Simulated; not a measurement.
Starting structure for SiH3 on the (100) surface of germanium (p(2x2) alternately buckled dimers; a constructed slab, bottom: dihydride, held), one in a cell of 66 Å², started at the site 'bridge Ge-Ge (span 2.4 Å)'.

```
CELL_PARAMETERS angstrom
      8.14587     0.00000     0.00000
      0.00000     8.14587     0.00000
      0.00000     0.00000    30.50000
ATOMIC_POSITIONS crystal
  Ge 0.25000 0.00000 0.34812
  Ge 0.75000 0.00000 0.34812
  Ge 0.25000 0.50000 0.34812
  Ge 0.75000 0.50000 0.34812
  Ge 0.25000 0.25000 0.39534
  Ge 0.75000 0.25000 0.39534
  Ge 0.25000 0.75000 0.39534
  Ge 0.75000 0.75000 0.39534
  Ge 0.99798 0.25025 0.44210
  Ge 0.50202 0.24975 0.44210
  Ge 0.99798 0.74975 0.44210
  Ge 0.50202 0.75025 0.44210
  Ge 0.99146 0.00000 0.48903
  Ge 0.50156 0.00000 0.48925
  Ge 0.99844 0.50000 0.48925
  Ge 0.50854 0.50000 0.48903
  Ge 0.24535 0.00000 0.53298
  Ge 0.74599 0.00000 0.53930
  Ge 0.25465 0.50000 0.53298
  Ge 0.75401 0.50000 0.53930
  Ge 0.25000 0.25000 0.57925
  Ge 0.75000 0.25000 0.58772
  Ge 0.25000 0.75000 0.57925
  Ge 0.75000 0.75000 0.58772
  Ge 0.01083 0.23375 0.63209
  Ge 0.48917 0.26625 0.63209
  Ge 0.01083 0.76625 0.63209
  Ge 0.48917 0.73375 0.63209
  Ge 0.07854 0.00000 0.68573
  Ge 0.37519 0.00000 0.65713
  Ge 0.12481 0.50000 0.65713
  Ge 0.42146 0.50000 0.68573
  H  0.39806 0.00000 0.31517
  H  0.10194 0.00000 0.31517
  H  0.89806 0.00000 0.31517
  H  0.60194 0.00000 0.31517
  H  0.39806 0.50000 0.31517
  H  0.10194 0.50000 0.31517
  H  0.89806 0.50000 0.31517
  H  0.60194 0.50000 0.31517
  Si 0.22687 0.00000 0.75196
  H  0.39873 0.00000 0.76835
  H  0.14093 0.14884 0.76835
  H  0.14093 0.85116 0.76835
```

The numbers are results of PBE (plane waves to 420 eV, PAW), not measurements.

Slab: 44 atoms, 11.3 Å thick at the start with caps and adatoms under the adsorbate (thin: gaps and levels are the slab's own); k 3x3x1, smearing 0.01 eV, dipole-corrected; 24 atoms held, the rest relaxed; symmetry of the start imposed; spin-polarised, no spin-orbit, no U, no dispersion correction. Held atoms (counted from 1): 1, 2, 3, 4, 5, 6, 7, 8, 9, 10, 11, 12, 13, 14, 15, 16, 33, 34, 35, 36, 37, 38, 39, 40.

Question: Which atoms move most when this structure relaxes, how far, and what energy is gained?

Answer: the energy falls by 0.96 eV. The run ends with a moment of 0.0 μB a cell, a value that depends on the mesh. At the end it is bonded to Ge. In PBE this state lies 0.05 eV over the lowest of the starts that converged ('hollow Ge-Ge-Ge over Ge at depth 3.0 Å'). Moves over a fifth of the largest (Å, atoms counted from 1):

```tsv
atom	Δx	Δy	Δz
H42	-2.05	0.00	0.29
H43	-1.94	0.01	-0.40
H44	-1.94	-0.01	-0.40
Si41	-1.81	0.00	-0.16
Ge29	0.16	0.00	-0.42
```

Path of the relaxation:

```tsv
step	E − E_final (eV)	largest force component (eV/Å)
1	0.960	1.643
4	0.251	0.342
6	0.137	0.162
9	0.049	0.076
11	0.018	0.087
15	0.005	0.076
17	0.002	0.035
22	0.000	0.016
```
